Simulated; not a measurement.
A 128-atom cell of O on the N site in BN (P6_3mc), charge 0, off equilibrium (a step of a relaxation). The numbers are results of PBE, PAW (plane waves to 420 eV), not measurements. 2×2×2 Γ-centred k-points, spin-polarised from a moment of 1 μB. The relaxation began from the geometry relaxed at the charge before, with small random moves. Other starts of this defect can end lower.

```
128
Lattice="10.218 0.000 0.000 -5.109 8.849 0.000 0.000 0.000 8.449" Properties=species:S:1:pos:R:3 pbc="T T T"
B      0.016     1.491     2.168
B      1.280     0.737     4.227
O      0.076     1.540     0.564
N      1.277     0.737     2.647
B      0.001     1.478     6.343
B      1.355     0.703     8.425
N      0.004     1.477     4.764
N      1.281     0.736     6.882
B     -1.281     3.691     2.112
B      0.001     2.952     4.227
N     -1.274     3.685     0.530
N      0.000     2.953     2.650
B     -1.283     3.690     6.333
B      0.007     2.995     8.447
N     -1.277     3.688     4.756
N      0.002     2.950     6.880
B     -2.556     5.898     2.108
B     -1.277     5.163     4.220
N     -2.554     5.897     0.526
N     -1.278     5.162     2.640
B     -2.555     5.898     6.330
B     -1.279     5.169     8.443
N     -2.554     5.899     4.751
N     -1.277     5.163     6.864
B     -3.833     8.108     2.113
B     -2.553     7.374     4.220
N     -3.834     8.117     0.532
N     -2.555     7.375     2.640
B     -3.831     8.104     6.331
B     -2.549     7.372     8.442
N     -3.831     8.111     4.757
N     -2.553     7.373     6.865
B      2.556     1.474     2.112
B      3.834     0.736     4.220
N      2.558     1.474     0.528
N      3.832     0.736     2.641
B      2.562     1.478     6.328
B      3.842     0.735     8.443
N      2.556     1.474     4.754
N      3.835     0.737     6.865
B      1.279     3.689     2.110
B      2.554     2.949     4.219
N      1.276     3.690     0.526
N      2.554     2.949     2.637
B      1.284     3.689     6.330
B      2.558     2.952     8.440
N      1.277     3.687     4.754
N      2.556     2.951     6.864
B      0.000     5.900     2.108
B      1.278     5.163     4.219
N      0.000     5.899     0.527
N      1.277     5.162     2.640
B      0.002     5.903     6.330
B      1.283     5.171     8.444
N      0.001     5.900     4.752
N      1.278     5.164     6.864
B     -1.276     8.110     2.109
B      0.001     7.374     4.221
N     -1.276     8.110     0.528
N     -0.001     7.373     2.642
B     -1.274     8.111     6.331
B      0.003     7.375     8.447
N     -1.276     8.111     4.753
N      0.002     7.375     6.866
B      5.108     1.475     2.108
B      6.388     0.736     4.221
N      5.106     1.475     0.530
N      6.388     0.737     2.642
B      5.111     1.477     6.331
B      6.394     0.734     8.443
N      5.109     1.475     4.752
N      6.387     0.740     6.866
B      3.832     3.687     2.106
B      5.108     2.948     4.218
N      3.830     3.686     0.525
N      5.108     2.949     2.639
B      3.834     3.688     6.330
B      5.109     2.947     8.444
N      3.832     3.686     4.750
N      5.110     2.949     6.864
B      2.555     5.897     2.108
B      3.831     5.161     4.218
N      2.553     5.894     0.529
N      3.832     5.161     2.639
B      2.557     5.899     6.330
B      3.831     5.162     8.444
N      2.555     5.898     4.751
N      3.833     5.162     6.864
B      1.278     8.112     2.110
B      2.555     7.376     4.221
N      1.277     8.111     0.533
N      2.557     7.376     2.642
B      1.282     8.114     6.333
B      2.556     7.384     8.442
N      1.279     8.112     4.754
N      2.558     7.374     6.866
B      7.665     1.477     2.111
B      8.942     0.738     4.227
N      7.656     1.480     0.534
N      8.949     0.742     2.637
B      7.659     1.474     6.327
B      8.761     0.635     8.370
N      7.664     1.476     4.754
N      8.929     0.730     6.870
B      6.385     3.688     2.107
B      7.663     2.952     4.221
N      6.387     3.687     0.527
N      7.663     2.953     2.640
B      6.386     3.688     6.331
B      7.663     2.948     8.444
N      6.386     3.687     4.752
N      7.665     2.952     6.865
B      5.110     5.897     2.107
B      6.387     5.161     4.219
N      5.110     5.901     0.527
N      6.386     5.161     2.639
B      5.110     5.898     6.331
B      6.386     5.162     8.443
N      5.109     5.899     4.752
N      6.387     5.162     6.863
B      3.836     8.112     2.111
B      5.111     7.371     4.221
N      3.834     8.105     0.534
N      5.112     7.371     2.641
B      3.829     8.107     6.327
B      5.107     7.376     8.444
N      3.835     8.111     4.754
N      5.111     7.373     6.866
```

### Question
Which atoms (counted from 1) feel the largest forces, and how much energy is released by the end of this relaxation?

### Answer

| atom | Fx | Fy | Fz | size (eV/Å) |
|---|---|---|---|---|
| O3 | 1.41 | 0.42 | 0.99 | 1.77 |
| B102 | -1.34 | -0.81 | -0.80 | 1.76 |
| B6 | -0.55 | 0.38 | 0.32 | 0.75 |
| N104 | 0.02 | 0.02 | -0.45 | 0.45 |
| N99 | -0.31 | 0.23 | 0.11 | 0.40 |
| N123 | 0.03 | -0.37 | 0.11 | 0.39 |
Relaxation lowers the energy by 0.45 eV.
